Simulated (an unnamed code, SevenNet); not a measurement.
For Y₅Si₃ (P6₃/mcm, No. 193; structure not from a measured cell), the machine-learned potential SevenNet-0 (trained on PBE and PBE+U data) gives:

| Quantity | Value |
|---|---|
| equilibrium lattice constant a | 8.467 Å |
| c axis length | 6.375 Å |

What does PBE-D3(BJ) in the unnamed code (plane waves, PAW) give for the same quantities?


- lattice constant a: 8.373 Å (decreases by 1.1 %)
- lattice parameter c: 6.281 Å (decreases by 1.5 %)

Changes are worked out from the printed values.

Unless a cell is named, each level is at its own relaxed cell (SevenNet-0 24.74, PBE-D3(BJ) 23.83 Å³/atom).

Caveats: the relaxation could not lower the start's symmetry, so the cell can be a saddle point above a distorted one (SevenNet-0, PBE-D3(BJ)). The unnamed code's density-functional and Hartree–Fock values are scalar-relativistic unless marked +SOC, with PAW data made under PBE.

The unnamed code is a first-principles code.
